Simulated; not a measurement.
Structure of amorphous Si56H7 on silicon (111) (periodic cell): Atoms 1 to 64 are the crystal's; the lateral cell is the crystal's, and c was relaxed.

```
H7Si120
1.0
    7.73556     0.00000     0.00000
    0.00000    13.39837     0.00000
    0.00000     0.00000    24.41372
Si H
120 7
Cartesian
  1.94931   1.28449   0.23034
  7.64692   4.59991   0.07794
  1.87802   7.97888   0.22149
  7.60319  11.33657   0.23494
  5.78501   1.27223   0.31395
  3.87779   4.63935   0.43452
  5.77546   7.99027   0.20196
  3.81509  11.32164   0.21520
  7.73537   0.15613   1.00802
  1.86360   3.51331   0.98040
  7.68425   6.81118   0.96036
  1.84612  10.21472   0.98045
  3.84733   0.13987   1.03032
  5.80586   3.48561   1.10969
  3.83416   6.89939   1.04994
  5.71121  10.19028   1.05928
  7.71124   0.08656   3.37498
  1.86072   3.45473   3.38040
  7.66437   6.76776   3.33969
  1.85519  10.13777   3.36619
  3.81941   0.10775   3.38318
  5.78101   3.41395   3.45672
  3.80450   6.81716   3.40169
  5.71154  10.14044   3.42218
  7.70391   2.28181   4.22768
  1.86395   5.67916   4.16319
  7.65338   8.99154   4.14645
  1.90411  12.36037   4.15816
  3.80358   2.33005   4.20112
  5.73335   5.66079   4.15964
  3.77501   9.01712   4.21297
  5.75057  12.38991   4.15377
  7.67028   2.19104   6.59506
  1.83618   5.61646   6.53181
  7.61916   8.93245   6.52050
  1.90974  12.29757   6.51413
  3.79227   2.27281   6.59951
  5.71417   5.58731   6.51666
  3.75402   8.92436   6.58006
  5.72440  12.33848   6.51251
  1.88356   1.09474   7.38609
  7.64782   4.44309   7.26551
  1.79058   7.82435   7.37562
  7.67013  11.20120   7.17707
  5.70939   1.12167   7.43897
  3.76942   4.52468   7.35895
  5.69545   7.78442   7.34288
  3.83518  11.15379   7.31125
  1.87906   0.96255   9.76566
  7.62604   4.33841   9.60420
  1.73980   7.76285   9.76138
  7.72302  11.16655   9.49504
  5.72509   1.02758   9.86453
  3.75810   4.51674   9.74762
  5.69948   7.68796   9.72419
  3.88788  11.05472   9.66556
  7.68582  13.26620  10.57141
  1.85551   3.25196  10.35897
  7.59004   6.48604  10.54259
  1.86404  10.04819  10.36509
  3.79986  13.21224  10.59398
  5.66803   3.32371  10.49167
  3.68824   6.77007  10.63205
  5.89814   9.93433  10.33424
  7.35709   5.69201  12.80774
  1.83552  10.27307  21.53244
  3.57538   5.89853  16.58827
  5.48817   5.01385  18.17428
  1.29907   4.15871  13.80774
  1.81641   8.00327  22.25276
  6.65659   3.74089  20.12723
  5.74949   3.81343  12.80759
  5.81185   1.72282  20.78683
  0.10991   9.70273  17.78602
  3.68095   2.19058  17.75571
  4.50905   4.90163  22.63197
  3.81883  11.33566  22.23936
  2.97026  13.20515  21.06577
  0.67252   1.04057  17.14654
  0.56904   7.71046  18.96828
  6.70614   7.68979  13.96597
  4.03295   9.47123  15.30355
  2.04975  11.44281  17.67314
  0.04478   3.22663  16.69664
  4.31904   0.68200  19.37596
  3.59939   0.86563  14.36779
  5.71428  10.15514  18.85185
  5.03290  10.99409  13.79701
  3.06012   7.18223  12.96529
  2.05260   9.15636  14.07025
  5.73126   8.12069  22.22063
  1.37485   5.08494  15.95656
  7.63909   7.08257  21.29135
  4.55830   7.21800  14.77873
  5.28989   3.09915  16.28673
  7.36191   2.27838  13.66632
  5.74322  12.44406  18.71536
  6.88169   4.95930  22.16971
  7.56091  11.30144  22.26670
  1.34699  10.80335  12.53743
  7.02225  11.39507  14.98964
  0.09429   9.15085  15.45608
  5.83193   1.09834  15.11642
  7.60285   5.99482  17.58786
  2.77337   7.59295  18.10872
  5.68979  10.21887  21.29101
  3.82080   6.89261  21.67961
  1.42879  11.95725  19.86104
  6.63347   9.75346  12.56929
  3.84590   3.00560  21.46970
  3.31376  12.45988  12.81977
  0.72289   4.14642  18.79586
  3.01966   3.90655  19.34530
  7.11264  12.97536  20.60496
  3.71712   9.73044  17.64219
  3.95474   6.19391  19.48607
  2.15635   1.59478  22.32318
  3.77992   3.33628  14.24435
  6.69826  12.97096  16.66864
  2.74635   0.28280  16.52343
  0.29922  12.14663  14.12956
  2.16161   5.95365  13.11719
  0.80565   1.01851  18.66273
  5.79943   1.29170  23.20812
  1.81615   3.35518  11.89185
  0.09665   1.31159  12.56798
  0.84050   2.04644  21.74666
```

The numbers are results of PBE, scalar-relativistic without spin-orbit coupling (plane waves to 420 eV, PAW), not measurements.

The film was packed at random, melted and quenched on the CHGNet potential while the crystal's atoms were held, annealed with the faces free, and all was then relaxed with DFT. The hot cell started wider than the set density and was brought back towards it in steps. It is the lowest in DFT energy of 4 quenches. It is a model cell: composition and starting density were chosen by hand. No dispersion term was used.

Cut-offs for bonds: Si-Si 2.72 Å, Si-H 1.74 Å, H-H 0.90 Å.

Q: Which bonds join crystal and film, and how many per nm² of interface (two interfaces a cell)?

A: Si-Si: 13 (6.3 per nm²), Si-H: 2 (1.0 per nm²).

Q: Give the coordination and bond lengths of the film's atoms.

A: 
```json
{
 "Mean coordination of Si": "4.04 (54 with 4, 2 with 5)",
 "Mean coordination of H": "1.00 (7 with 1)",
 "Mean Si-Si bond": "2.402 Å (spread 0.087 Å)",
 "Mean Si-H bond": "1.524 Å (spread 0.010 Å)",
 "Bond angle at Si": "mean 108.5°, spread 15.8°"
}
```
